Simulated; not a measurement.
Input for In-slab alone, frozen as in the stack:

Input:
```yaml
crystal:
  lattice:
    - [3.153981829, 0.0, 0.0]
    - [-1.576990914, 2.731428387, 0.0]
    - [0.0, 0.0, 32.161]
  atoms:
    - { symbol: In, position: [0.333333333, 0.666666667, 0.464655944] }
    - { symbol: In, position: [0.0, 0.0, 0.555293167] }
    - { symbol: In, position: [0.666666667, 0.333333333, 0.644954616] }
    - { symbol: In, position: [0.333333333, 0.666666667, 0.736137891] }
  symmetry: { detect: true }
basis:
  ecutwfc: 420
  ecutrho_ratio: 4
  xc_grid: 2
kpoints:
  mp_grid: { grid: [15, 15, 1] }
hamiltonian:
  xc: pbe
  dispersion: d3bj
  pseudopotentials: { kind: paw }
scf:
  n_extra_bands: 16
  occupations: { method: fermi_dirac, width: 0.05 }
output:
  forces: true
  eigenvalues: true
efield:
  axis: 3
  dipole_correction: true
```

Calculation: PBE+D3(BJ) (plane waves to 420 eV, PAW). Scalar-relativistic, without spin–orbit coupling. Its k-point mesh 15×15×1, Fermi–Dirac width 0.05 eV. A dipole correction is on.

Question: What does the end of the output print (band table and long remarks left out, numbers rounded to eight decimals)?

Answer: 
```
SCF converged after 6 iterations
Free energy (F): -22391.985928 eV
Harris-Foulkes:  -22391.985928 eV  (|F-HF|=8.31e-8)
Internal energy: -22391.967285 eV  (E = F + TS)
E sigma→0 (E₀):  -22391.976607 eV
Entropy (-TS):   -0.018643 eV (-4.661 meV/atom)
Fermi energy:    1.491516 eV
Dipole field:    D = 0.000101 V/Å  (p = 0.000155 e·Å, saw-weighted, corrected)
Work function:   Φ+ = 3.8529 eV   Φ− = 3.8561 eV
Levels:          The Fermi level and band energies are counted from a zero that moves with the ramp; work functions are not
--- Per-component energies (eV) ---
  E_band       = -551.298768
  E_kinetic    = 966.864423
  E_local      = -67956.949062  (includes V_loc(G=0)·N_el)
  E_nonlocal   = 1464.197132
  E_hartree    = 33285.418615
  E_xc         = -864.390797
  E_vxc        = -400.431721  (∫ρ·V_xc dr)
  E_paw        = -16608.523989  (= ΣΔE_a)
  E_vpaw       = -1195.810222  (= ΣTr[D̂ρ^β])
  E_aug_tail   = 0.000103  (compensation charges beyond the density's cutoff)
  E_efield     = 0.000000  (sawtooth field / dipole correction)
  E_vefield    = 0.000023  (∫n·V_field dr)
  E_ewald      = 27322.526905
  E_disp       = -1.110615  (pairwise vdW)
  E_smearing   = -0.018643  (= −TS)
  E_closure    = 0.000000  (closes the sum)
  Σ components = -22391.985928   (vs F -22391.985928, Δ=0.00e0)
--- Forces (eV/Å), atoms counted from 1 ---
  atom   1  In    0.00000000     0.00000000     0.00181539
  atom   2  In     0.00000000     0.00000000    -0.00921677
  atom   3  In    0.00000000    0.00000000     0.02838096
  atom   4  In     0.00000000    0.00000000    -0.02098073
  max |Σ_I F_I| component: 1.17e-6 eV/Å
```

Cost: roughly 11 core-seconds.
